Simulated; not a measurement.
Consider GeS (space group Pnma, No. 62; layered, stacked along the Cartesian x axis).

```
GeS
1.0
   10.09656     0.00000     0.00000
    0.00000     3.64420     0.00000
    0.00000     0.00000     4.01941
Ge S
4 4
Cartesian
  1.17669   0.91105   0.44944
  3.87159   2.73315   2.45914
  8.91987   2.73315   3.56997
  6.22497   0.91105   1.56027
  8.62518   0.91105   1.97577
  6.51966   2.73315   3.98548
  1.47138   2.73315   2.04364
  3.57690   0.91105   0.03393
```

Method: PBEsol-D3(BJ), no spin-orbit coupling.

Base values:

- Gap between the host's bands: 0.56 eV
- Gap character: indirect, Γ–Z (67 % along) → Γ

It is then changed as follows: 0.739 holes added to each cell, a density of 5.0×10^21 cm⁻³, with a uniform compensating background at fixed cell and a 300 K Fermi–Dirac width.

How does this affect the Fermi level from band edge?

The Fermi level relative to the doped band's edge (positive inside the band; to 0.05 eV) amounts to +0.50 eV.

Estimate the effect on the largest internal atomic displacement.

The largest internal atomic displacement amounts to 0.018 Å.

How does this affect the gap between the host's bands?

The gap between the host's bands rises by 0.10 eV (0.56 eV → 0.66 eV).

Predict the new gap character.

The gap character stays indirect, Γ–Z (67 % along) → Γ.

Charged cell with a jellium background: band edges are those of the host's band count, energies are not comparable with the neutral cell, and many-body gap narrowing is missing. Whether these cells are dynamically stable was not tested. The D3 term's C6 switches between coordination references near this geometry, which can add small steps to energies.
